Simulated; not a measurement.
Start of a relaxation of Cd(S,Se) alloy cell Cd8S3Se5 (wurtzite start), prepared with a machine-learned potential:

```
CELL_PARAMETERS angstrom
      8.64698     0.00006    -0.00002
      0.00005     7.48942     0.00003
     -0.00001     0.00003     7.06350
ATOMIC_POSITIONS crystal
  Cd 0.00099 0.33228 0.99994
  Cd 0.49911 0.34720 0.01131
  Cd 0.26078 0.82755 0.01129
  Cd 0.73939 0.82632 0.99659
  Cd 0.26074 0.15943 0.49185
  Cd 0.73948 0.17283 0.49507
  Cd 0.49011 0.65991 0.50640
  Cd 0.00960 0.67463 0.49510
  Se 0.00238 0.33202 0.37883
  S  0.49788 0.33685 0.37485
  S  0.25370 0.83326 0.37487
  Se 0.74546 0.83071 0.37674
  Se 0.25480 0.16390 0.87301
  Se 0.74536 0.16716 0.87510
  S  0.49798 0.66516 0.87191
  Se 0.00222 0.67078 0.87512
```

Level of theory: PBE (plane waves to 420 eV, PAW). Scalar-relativistic, without spin–orbit coupling. Its k-point mesh 3×4×4, Fermi–Dirac width 0.01 eV.

Held fixed: nothing of the cell; free forces relaxed under 0.03 eV/Å.

Problem. What does it relax into, and how much energy is released?

Solution. The energy falls by 0.023 eV, and the end has space group P1.

```
CELL_PARAMETERS angstrom
      8.62914     0.00178     0.00000
      0.00154     7.46287    -0.00053
      0.00000    -0.00050     7.02836
ATOMIC_POSITIONS crystal
  Cd 0.00101 0.33082 0.99444
  Cd 0.49897 0.34448 0.01055
  Cd 0.25819 0.82859 0.01086
  Cd 0.74143 0.82864 0.99505
  Cd 0.25850 0.15948 0.49306
  Cd 0.74153 0.17381 0.49311
  Cd 0.49283 0.66034 0.50978
  Cd 0.00760 0.67395 0.49381
  Se 0.00310 0.33241 0.37508
  S  0.49659 0.33773 0.37701
  S  0.25571 0.83134 0.37745
  Se 0.74458 0.83155 0.37647
  Se 0.25580 0.16329 0.87491
  Se 0.74448 0.16840 0.87406
  S  0.49734 0.66489 0.87730
  Se 0.00234 0.67030 0.87503
```
